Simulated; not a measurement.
SiC under load (space group F-43m), r2SCAN with spin-orbit coupling, rigid bands. Condition of this run: hydrostatic pressure of -5 GPa (compression positive) (the target of the relaxation). Band gap 1.73 eV, N_c = 1.43e19 cm⁻³ and N_v = 1.22e20 cm⁻³ at 300 K, conductivity masses of 0.298 mₑ (electrons) and 0.675 mₑ (holes). Take k_BT = 0.02585 eV.

Problem. A film of it is 8 nm thick. Estimate the confinement energies in an infinite well.

Solution. ħ²π²/(2m t²) = 0.376 eV·nm²/(m/mₑ × t²) gives 19.7 meV for electrons and 8.70 meV for holes, so the gap would widen to about 1.76 eV. Finite barriers and nonparabolic bands lower this, and with several valleys or bands the heaviest mass along the normal sets the lowest level, not this average.

Problem. Find the intrinsic carrier density and the intrinsic Fermi level.

Solution. n_i = √(N_c N_v) exp(−E_g/2k_BT) = 4.18e19 × exp(−33.46) = 1.2e5 cm⁻³. The level lies (k_BT/2) ln(N_v/N_c) = 28 meV from mid-gap (positive towards the conduction band). Each 0.1 eV added to the gap lowers n_i by a factor of 6.9.

Problem. What thermal injection velocity √(2k_BT/πm) limits a ballistic channel?

Solution. 9.86e6 cm/s for electrons and 6.55e6 cm/s for holes, a ratio of √(m_h/m_e) = 1.51, for dilute carriers.

Rigid bands with the computed gap; masses take one relaxation time for all states. Geometry: cell and atoms relaxed with PBEsol.
